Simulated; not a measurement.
Take Li in the bcc (W type) structure (space group Im-3m, No. 229; a = 3.435 Å; relaxed with 0.1 eV smearing) as the base. Axes: x, y, z lie along the cube axes.

Level of theory: plane-wave PAW DFT at the PBE level (unnamed code 420 eV), no spin-orbit coupling.

Before the change:

```
Item                Value
---------------  --------
Volume per atom  20.27 Å³
```

Now apply this change: biaxial strain +2.00 %, plane normal [001], relaxed out of plane (Cartesian); in-plane vectors clamped, the third vector and the atoms free.

Problem. Predict the new in-plane stress and volume per atom.

Solution. The mean in-plane stress (compression positive) is -0.1 GPa; the volume per atom goes up by 0.14 Å³, from 20.27 Å³ to 20.41 Å³.

Stability against distortions was not tested.
